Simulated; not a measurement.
```yaml
crystal:
  lattice:
    - [3.87341, 0.00000, 0.00000]
    - [-1.93670, 3.35447, 0.00000]
    - [0.00000, 0.00000, 31.50000]
  atoms:
    - { symbol: S, position: [0.66667, 0.33333, 0.28889] }
    - { symbol: In, position: [0.33333, 0.66667, 0.32680] }
    - { symbol: In, position: [0.33333, 0.66667, 0.41561] }
    - { symbol: S, position: [0.66667, 0.33333, 0.45329] }
    - { symbol: S, position: [0.33333, 0.66667, 0.54671] }
    - { symbol: In, position: [0.66667, 0.33333, 0.58439] }
    - { symbol: In, position: [0.66667, 0.33333, 0.67320] }
    - { symbol: S, position: [0.33333, 0.66667, 0.71111] }
```

Values marked by level come from PBE+D3(BJ) (plane waves to 420 eV, PAW); PBE (plane waves to 420 eV, PAW); r2SCAN (plane waves to 500 eV, PAW); PBE+D3(BJ) with spin-orbit coupling (plane waves to 420 eV, PAW); HSE06 (plane waves to 420 eV, PAW). Geometries and values that name no level are of the first. Values not marked SOC have no spin–orbit coupling; PBE gaps are too small against experiment. Its k-point mesh 9×9×1, Fermi–Dirac width 0.01 eV. HSE06 ran on meshes of its own (9×9×1); its edges and gaps are taken over the mesh and over extra points off it, mostly where PBE has its edges. A dipole correction is on.

Question: Name the layers and their stacking, and give its binding and gap.

Answer: 2 layers of InS, started at antiparallel, no shift (facing atoms over hollows or bridges; InS a predicted or substrate-bound sheet, here free).
- step of the vacuum level across the stack (top less bottom): 0.00 eV
- interaction energy of the frozen layers: -18.0 meV/Å²
- interaction energy without the D3 term at this geometry: +3.0 meV/Å²
- interaction energy at r2SCAN, without a dispersion term, at this geometry: -2.6 meV/Å²
- r2SCAN gap over the mesh and listed points off it: 1.82 eV
- spacing and interaction energy when relaxed at plain PBE (a flat surface, so the spacing is loose): 4.0 Å and -0.7 meV/Å²
- PBE gap over the mesh and listed points off it: 1.41 eV, indirect (lowest direct gap 1.44 eV)
- valence and conduction edges under the vacuum level of the lower face: 6.13 and 4.72 eV
- HSE06 gap at the same geometry: 2.24 eV
- PBE+SOC gap at the same geometry: 1.41 eV
